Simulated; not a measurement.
Take Ba in the bcc (W type) structure (space group Im-3m, No. 229; a = 5.0241 Å; relaxed with 0.1 eV smearing) as the base. Axes: x, y, z lie along the cube axes.

All numbers come from PBE (plane waves to 420 eV, PAW, no spin-orbit coupling).

Perturbation: every lattice vector is stretched by 2.50 %; the atoms relax in the strained cell.

Question: Predict the stress tensor and what it implies for the stiffness.

Answer: Stress of the strained cell less that of the base (GPa, compression positive):
```
   -0.6     0.0     0.0
    0.0    -0.6     0.0
    0.0     0.0    -0.6
```

Then B = −ΔP/(ΔV/V₀) with ΔV/V₀ = 0.0769 gives secant stiffness values (nonlinear terms included at this strain): B ≈ 7.4 GPa.

As a check, the harmonic strain energy −½ V₀ Δσ:ε is 8.5 meV/atom; the computed energy rise is 9.1 meV/atom.

Stability against distortions was not tested.

The program is a quantum-chemistry and plane-wave code.
